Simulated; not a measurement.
Start from HfS₂ in the CdI2 type structure (space group P-3m1, No. 164; a = 3.606 Å, c = 5.768 Å; layered, stacked along the Cartesian z axis). Axes: x lies along a and z along c of the hexagonal cell.

Level of theory: Kohn–Sham DFT with the PBE-D3(BJ) functional, run with PAW and 420 eV plane waves, without spin-orbit coupling.

Perturbation: the cell is stretched by 2.49 % along x with no lateral relaxation, atoms relaxed at fixed cell.

**Question.** Predict the stress tensor and what it implies for the stiffness.

**Answer.** Stress of the strained cell less that of the base (GPa, compression positive):
```
  -3.35    0.00    0.00
   0.00   -0.63    0.08
   0.00    0.08   -0.19
```

Then −Δσ_ii/ε with ε = 0.0249 gives secant stiffness values (nonlinear terms included at this strain): C11 ≈ 134 GPa and C12 ≈ 25 GPa.

As a check, the harmonic strain energy −½ V₀ Δσ:ε is 5.6 meV/atom; the computed energy rise is 5.8 meV/atom.

Stability against distortions was not tested.
